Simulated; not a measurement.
Step 1 of the relaxation of Zr on the Mo site in bcc Mo, charge 0: positions (Å) and forces (eV/Å). Computed with PBE, PAW (plane waves to 420 eV). 4×4×4 shifted k-points, no spin polarisation. The relaxation began from host sites. No random moves were made, so the site's symmetry is held.

```
54
Lattice="9.4825 0.0000 0.0000 0.0000 9.4825 0.0000 0.0000 0.0000 9.4825" Properties=species:S:1:pos:R:3:forces:R:3 pbc="T T T"
Zr     0.0000     0.0000     0.0000    0.0000    0.0000    0.0000
Mo     1.5804     1.5804     1.5804    0.4709    0.4709    0.4709
Mo     0.0000     0.0000     3.1608    0.0000    0.0000    0.2152
Mo     1.5804     1.5804     4.7412    0.0158    0.0158    0.0000
Mo     0.0000     0.0000     6.3216    0.0000    0.0000   -0.2152
Mo     1.5804     1.5804     7.9020    0.4709    0.4709   -0.4709
Mo     0.0000     3.1608     0.0000    0.0000    0.2152    0.0000
Mo     1.5804     4.7412     1.5804    0.0158    0.0000    0.0158
Mo     0.0000     3.1608     3.1608    0.0000    0.0385    0.0385
Mo     1.5804     4.7412     4.7412   -0.0705    0.0000    0.0000
Mo     0.0000     3.1608     6.3216    0.0000    0.0385   -0.0385
Mo     1.5804     4.7412     7.9020    0.0158    0.0000   -0.0158
Mo     0.0000     6.3216     0.0000    0.0000   -0.2152    0.0000
Mo     1.5804     7.9020     1.5804    0.4709   -0.4709    0.4709
Mo     0.0000     6.3216     3.1608    0.0000   -0.0385    0.0385
Mo     1.5804     7.9020     4.7412    0.0158   -0.0158    0.0000
Mo     0.0000     6.3216     6.3216    0.0000   -0.0385   -0.0385
Mo     1.5804     7.9020     7.9020    0.4709   -0.4709   -0.4709
Mo     3.1608     0.0000     0.0000    0.2152    0.0000    0.0000
Mo     4.7412     1.5804     1.5804    0.0000    0.0158    0.0158
Mo     3.1608     0.0000     3.1608    0.0385    0.0000    0.0385
Mo     4.7412     1.5804     4.7412    0.0000   -0.0705    0.0000
Mo     3.1608     0.0000     6.3216    0.0385    0.0000   -0.0385
Mo     4.7412     1.5804     7.9020    0.0000    0.0158   -0.0158
Mo     3.1608     3.1608     0.0000    0.0385    0.0385    0.0000
Mo     4.7412     4.7412     1.5804    0.0000    0.0000   -0.0705
Mo     3.1608     3.1608     3.1608   -0.0815   -0.0815   -0.0815
Mo     4.7412     4.7412     4.7412    0.0000    0.0000    0.0000
Mo     3.1608     3.1608     6.3216   -0.0815   -0.0815    0.0815
Mo     4.7412     4.7412     7.9020    0.0000    0.0000    0.0705
Mo     3.1608     6.3216     0.0000    0.0385   -0.0385    0.0000
Mo     4.7412     7.9020     1.5804    0.0000   -0.0158    0.0158
Mo     3.1608     6.3216     3.1608   -0.0815    0.0815   -0.0815
Mo     4.7412     7.9020     4.7412    0.0000    0.0705    0.0000
Mo     3.1608     6.3216     6.3216   -0.0815    0.0815    0.0815
Mo     4.7412     7.9020     7.9020    0.0000   -0.0158   -0.0158
Mo     6.3216     0.0000     0.0000   -0.2152    0.0000    0.0000
Mo     7.9020     1.5804     1.5804   -0.4709    0.4709    0.4709
Mo     6.3216     0.0000     3.1608   -0.0385    0.0000    0.0385
Mo     7.9020     1.5804     4.7412   -0.0158    0.0158    0.0000
Mo     6.3216     0.0000     6.3216   -0.0385    0.0000   -0.0385
Mo     7.9020     1.5804     7.9020   -0.4709    0.4709   -0.4709
Mo     6.3216     3.1608     0.0000   -0.0385    0.0385    0.0000
Mo     7.9020     4.7412     1.5804   -0.0158    0.0000    0.0158
Mo     6.3216     3.1608     3.1608    0.0815   -0.0815   -0.0815
Mo     7.9020     4.7412     4.7412    0.0705    0.0000    0.0000
Mo     6.3216     3.1608     6.3216    0.0815   -0.0815    0.0815
Mo     7.9020     4.7412     7.9020   -0.0158    0.0000   -0.0158
Mo     6.3216     6.3216     0.0000   -0.0385   -0.0385    0.0000
Mo     7.9020     7.9020     1.5804   -0.4709   -0.4709    0.4709
Mo     6.3216     6.3216     3.1608    0.0815    0.0815   -0.0815
Mo     7.9020     7.9020     4.7412   -0.0158   -0.0158    0.0000
Mo     6.3216     6.3216     6.3216    0.0815    0.0815    0.0815
Mo     7.9020     7.9020     7.9020   -0.4709   -0.4709   -0.4709
```

The cell's energy here lies 0.17 eV above the relaxed end, reached after 5 steps.
